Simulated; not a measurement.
A periodic model of amorphous Si30N40Ta:

```xyz
71
Lattice="9.2930 0.0000 0.0000 0.0000 9.2930 0.0000 0.0000 0.0000 9.2930" Properties=species:S:1:pos:R:3 pbc="T T T"
Si     5.6781     0.0381     6.5427
Si     6.8938     4.0729     7.4060
Si     9.0700     6.0373     8.2251
Si     8.0991     3.5459     4.5588
Si     4.1738     5.1384     0.7327
Si     8.8745     3.5062     0.2716
Si     6.5131     5.8937     0.3098
Si     4.3597     3.2406     5.8145
Si     1.8091     2.1071     7.5664
Si     3.3465     2.3613     0.7612
Si     1.3667     7.1184     4.2907
Si     5.5698     7.7062     4.2390
Si     6.4221     1.5545     9.0498
Si     8.4365     1.2179     2.1248
Si     7.9453     6.4069     2.9500
Si     6.0086     4.0091     3.0801
Si     3.6739     9.1241     8.6923
Si     5.3413     0.4299     1.8019
Si     8.3806     8.3713     0.5524
Si     1.4867     4.4411     5.7035
Si     1.2994     5.6408     1.7367
Si     8.3892     8.7550     4.7499
Si     4.7196     6.1290     7.0273
Si     0.9651     8.5030     7.1632
Si     3.4326     7.6161     2.1683
Si     3.4672     5.2163     3.7152
Si     8.5107     1.7648     7.3168
Si     1.3548     0.2927     2.6082
Si     1.2685     3.0900     2.8970
Si     6.1172     1.2799     4.4968
N      2.3545     5.7890     4.9088
N      2.2832     1.7842     2.3226
N      2.2642     8.2787     3.2653
N      7.8293     3.1943     6.2491
N      4.1442     8.7017     1.0806
N      5.3944     0.2834     8.1872
N      0.2753     5.1476     0.4326
N      3.2446     3.9380     0.0444
N      4.4302     6.6976     3.2935
N      2.8635     1.3624     8.7114
N      5.6563     4.8314     1.5571
N      5.2477     7.6632     6.0026
N      2.6476     3.2766     6.3852
N      0.5472     3.5303     4.4694
N      2.5519     8.0294     7.8566
N      7.1764     0.3816     5.6230
N      7.1432     3.2029     8.9718
N      0.4373     7.8830     5.5251
N      5.4007     0.0491     3.4759
N      0.3797     2.7865     8.2680
N      7.1046     0.4822     1.0951
N      2.7516     6.4086     1.0685
N      7.4227     5.5794     8.0954
N      9.1417     0.6013     3.6284
N      5.3385     4.4375     6.7212
N      2.2724     4.4772     2.5903
N      4.9702     6.2418     8.8363
N      0.2804     0.0631     1.2533
N      9.0419     7.7926     8.3190
N      4.9842     1.6153     5.7442
N      7.3943     4.8940     3.6350
N      7.3199     7.5624     4.0283
N      9.0793     2.8379     1.8576
N      5.0362     1.9564     1.0936
N      6.9180     2.4954     3.5801
N      4.5570     3.9582     4.1361
N      0.3752     6.4706     2.9664
N      0.8856     5.3958     7.0461
N      7.5020     6.9539     1.2731
N      0.7705     0.8868     6.8326
Ta     2.5042     5.9021     8.1592
```

Method: PBE, scalar-relativistic without spin-orbit coupling (plane waves to 420 eV, PAW). The usual formal charges leave 5 electrons over, so the level spacing at the Fermi energy parts defect or band states and needn't be the band gap. In the spin-polarised cell the level spacing at the Fermi energy can part levels of unlike spin.

The cell was made by melting and quenching with the CHGNet potential and then relaxed with DFT. N atoms were pushed apart under 1.9 Å during the dynamics, to hinder bonds among them. The hot cell was widened where its pressure passed 15 GPa and brought back towards the set density. It is the lowest in DFT energy of 2 quenches. It is a model cell: composition and starting density were chosen by hand, and all elements were melted together. No dispersion term was used. Its density started from a set value of 3.28 and ended at 3.28 g/cm³. Cooling (nominally 450 K/ps over its main leg) ran many orders faster than in experiment, which tends to leave more defects and strain. A cell of this size samples the disorder only roughly. The volume was held where the preparation left it, at a PBE pressure of -4.3 GPa (tension). Stress components on the final sampling reach 5.4 GPa. On a 2×2×2 Γ-centred mesh force components of up to 0.20 eV/Å stay, since the relaxation ran on the zone centre alone.

Cut-offs for bonds: Si-Si 2.60 Å, Si-N 2.12 Å, Si-Ta 2.78 Å, N-N 1.70 Å, N-Ta 2.65 Å, Ta-Ta 3.12 Å. Two cations that share two anions don't count as bonded, nor two that share one unless they lie closer than Si-Si 2.38 Å, Si-Ta 2.71 Å, Ta-Ta 3.04 Å.

Give the coordination numbers, mean bond lengths and angles.


The mean coordination of Si by anions comes out as 3.93 (2 with 3, 28 with 4); 1 close contacts or bonds to cations besides. The mean coordination of N comes out as 3.08 (37 with 3, 3 with 4), the mean coordination of Ta by anions is 5.00 (1 with 5); 1 close contacts or bonds to cations besides and the mean Si-N bond is 1.782 Å (spread 0.060 Å, 118 counted). The mean N-Ta bond comes out as 2.288 Å (spread 0.193 Å, 5 counted). The bond angle at Si comes out as mean 108.9°, spread 12.1° and the bond angle at N is mean 115.7°, spread 16.8°. The bond angle at Ta comes out as mean 98.1°, spread 31.3°.

Which atoms depart from the most common coordination of their element?

Si27 has 3 (N50 1.82 Å, N70 1.85 Å, N34 1.91 Å); Si23 has 3 (N42, N55, N57), with a close contact to Ta71 besides; N51 has 4 (Si14 1.84 Å, Si13 1.85 Å, Si18 1.90 Å, Si19 1.97 Å); N52 has 4 (Si25 1.77 Å, Si21 1.77 Å, Si5 1.94 Å, Ta71 2.27 Å); N57 has 4 (Si7 1.76 Å, Si5 1.81 Å, Si23 1.83 Å, Ta71 2.58 Å).

List the pairs of like atoms that count as bonded by the rules above.

There are none by these rules.
